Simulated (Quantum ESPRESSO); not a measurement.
Troubleshooting Quantum ESPRESSO: a failed run on Sn2GeTe3 (Pm, 24 atoms in the cell). The aim is a self-consistent single point with DFT, PBEsol, plane waves, GBRV 1.5 ultrasoft (PBESOL) pseudopotentials.

Cell that was meant: a = 12.2887 Å, b = 4.3850 Å, c = 14.3341 Å, α = 90.00°, β = 90.26°, γ = 90.00°.

Part of the input:

```fortran
&system
   ibrav = 0,
   nat = 24,
   ntyp = 4,
   ecutwfc = 50,
   ecutrho = 250,
   occupations = 'smearing',
```

Log, with long lists cut:

```
     This program is part of the open-source Quantum ESPRESSO suite
     for quantum simulation of materials; please cite

 %%%%%%%%%%%%%%%%%%%%%%%%%%%%%%%%%%%%%%%%%%%%%%%%%%%%%%%%%%%%%%%%%%%%%%%%%%%%%%
     Error in routine  card_atomic_species (5010):
     cannot read atomic specie from: ATOMIC_POSITIONS crystal
 %%%%%%%%%%%%%%%%%%%%%%%%%%%%%%%%%%%%%%%%%%%%%%%%%%%%%%%%%%%%%%%%%%%%%%%%%%%%%%

     stopping ...
```

Problem. From the messages shown, name the fault and mend the input.

Solution. The fault is a species count that does not match the list of species. The number of species decides how many lines of the species card are read. To fix it, make the count match the list. The program stopped before any SCF iteration.

An input that runs soundly differs in these lines (not the only fix; some lines may just follow from the change or write a value another way):
```diff
-   ntyp = 4,
+   ntyp = 3,
```

With that input, the run converged in 32 iterations: free energy E − TS -33220.2992 eV; top of the valence band (on the code's own zero) 6.08 eV; gap on the k-point mesh 1.59 eV; pressure -3.54 GPa; largest force (vector length) 0.314 eV/Å (DFT, PBEsol, plane waves, GBRV 1.5 ultrasoft (PBESOL) pseudopotentials).

On the sound input: the starting cell comes from a database of computed structures (which also holds hypothetical and non-ambient phases and stackings), without a prior relaxation at this level. Spin-orbit coupling is off. With a pressure of about -4 GPa the cell is away from its equilibrium volume at this level. The shifted 1 × 3 × 1 mesh is coarse (two k-points, without Γ) and can miss the band edges, so the gap read on it is only an upper bound at this level and may be well above the true one.
